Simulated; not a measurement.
# KTaO3, carrier doping

Consider KTaO3 in the cubic perovskite structure (space group Pm-3m, No. 221).

```
CELL_PARAMETERS angstrom
      4.02318     0.00000     0.00000
      0.00000     4.02318     0.00000
      0.00000     0.00000     4.02318
ATOMIC_POSITIONS crystal
  K  0.00000 0.00000 0.00000
  Ta 0.50000 0.50000 0.50000
  O  0.00000 0.50000 0.50000
  O  0.50000 0.50000 0.00000
  O  0.50000 0.00000 0.50000
```

Carriers are added at fixed cell with a uniform background; the Fermi–Dirac width is that of 300 K.

Calculations: PBE (plane waves to 420 eV, PAW, no spin-orbit coupling), earlier PAW set.

Notes on the quantities. Fermi level from band edge: Fermi level relative to the doped band's edge (positive inside the band; rounded to 0.05 eV). The k-mesh is 12×12×12, Γ-centred. It is coarse for so narrow a smearing: the Fermi level of the electron-doped cells climbs in uneven steps from one group of k-points to the next, so only its overall rise is meaningful, not the differences between neighbouring rows.

| change | Fermi level from band edge | gap between the host's bands |
|---|---|---|
| undoped | – | 2.17 eV |
| electrons 2.0×10^21 cm⁻³ | +0.30 eV | [?] |
| electrons 5.0×10^21 cm⁻³ | +0.50 eV | [?] |
| electrons 7.0×10^21 cm⁻³ | +0.80 eV | 2.55 eV |
| electrons 1.0×10^22 cm⁻³ | +0.90 eV | 2.69 eV |
| holes 2.0×10^21 cm⁻³ | +0.05 eV | [?] |
| holes 5.0×10^21 cm⁻³ | +0.15 eV | 2.36 eV |
| holes 7.0×10^21 cm⁻³ | +0.20 eV | 2.43 eV |
| holes 1.0×10^22 cm⁻³ | +0.25 eV | 2.54 eV |

**Question.** Complete the table.

**Answer.** 
- electrons 2.0×10^21 cm⁻³, gap between the host's bands: 2.28 eV
- electrons 5.0×10^21 cm⁻³, gap between the host's bands: 2.45 eV
- holes 2.0×10^21 cm⁻³, gap between the host's bands: 2.24 eV

Carriers are added with a uniform compensating background; total energy and stress of such cells depend on the potential's zero and are not compared; many-body gap narrowing is missing at this level. With Ta present, leaving out spin-orbit coupling can change the band edges. No phonon test of stability was made.

The program is a code for electronic structure.
